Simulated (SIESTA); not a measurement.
## The real-space grid cutoff converged on Re (P-3m1, 2 atoms in the cell)

```
CELL_PARAMETERS angstrom
      1.37310    -2.37828     0.00000
      1.37310     2.37828     0.00000
      0.00000     0.00000     4.43770
ATOMIC_POSITIONS crystal
  Re 0.33333 0.66667 0.26127
  Re 0.66667 0.33333 0.75000
```

Base method: GGA PBE, numerical atomic orbitals TZP, PseudoDojo PBE standard norm-conserving potentials (rewritten from UPF to PSML) run with SIESTA.

Base settings: XC.functional = GGA; XC.authors = PBE; potentials = PseudoDojo PBE standard; PAO.BasisSize = TZP; PAO.EnergyShift = 0.01 Ry; MeshCutoff = 300 Ry; kgrid.MonkhorstPack = 5 5 3; OccupationFunction = MP; OccupationMPOrder = 0; ElectronicTemperature = 100 meV.

**The cutoff of the real-space grid**

The second cell is the first with its lattice scaled by 0.98.

The k-mesh stays at the base's, so the ladder's end is converged at best in this setting alone.

Only quantities that move along the ladder and can be compared are tabulated.

```csv
MeshCutoff,free energy less the last step's (meV/atom),energy of the compressed cell less the first (meV/atom),pressure (GPa),largest difference of a force vector from the last step's (eV/Å)
120 Ry (125 Ry used),-22.37,114.03,7.14,0.017
150 Ry (158 Ry used),-10.96,113.68,7.22,0.003
180 Ry (182 Ry used),-6.54,113.24,6.77,0.016
270 Ry (281 Ry used),-2.22,113.07,6.77,0.003
300 Ry (323 Ry used),-0.75,112.80,6.77,0.000
330 Ry (351 Ry used),-0.68,112.73,6.74,0.004
405 Ry (409 Ry used),-0.62,112.83,6.74,0.005
525 Ry (575 Ry used),-0.09,112.66,6.78,0.001
720 Ry (728 Ry used),0.00,112.73,6.80,0.000
```

Coarsest MeshCutoff that holds the pressure within 0.1 GPa of the last step, with all finer ones: 180 Ry (182 Ry used); the step before is off by 0.42 GPa.

Coarsest MeshCutoff that holds the energy of the compressed cell less the first within 0.2 meV/atom of the last step, with all finer ones: 300 Ry (323 Ry used); the step before is off by 0.34 meV/atom.

Coarsest MeshCutoff that holds the free energy within 1 meV/atom of the last step, with all finer ones: 300 Ry (323 Ry used); the step before is off by 2.2 meV/atom.

The energy difference between the two cells stays within 1 meV/atom of the last step's from 150 Ry on, the total only from 300 Ry on: much of the error is common to both cells and cancels.

On the base run: the starting cell has typed, rounded lattice constants, without a prior relaxation at this level. Its lattice was rescaled by up to half a per cent. One atom was moved a little off its site on purpose. Spin polarisation is off. Values carry the incompleteness of an atom-centred basis. In the base run, with a pressure of about 7 GPa the cell is away from its equilibrium volume at this level. Without a gap this k-mesh is coarse (it stands for a supercell whose shortest vector is 13 Å).

Left out of this page: 4 runs of the series outside the window shown, repeating another row's setting, or not comparable.
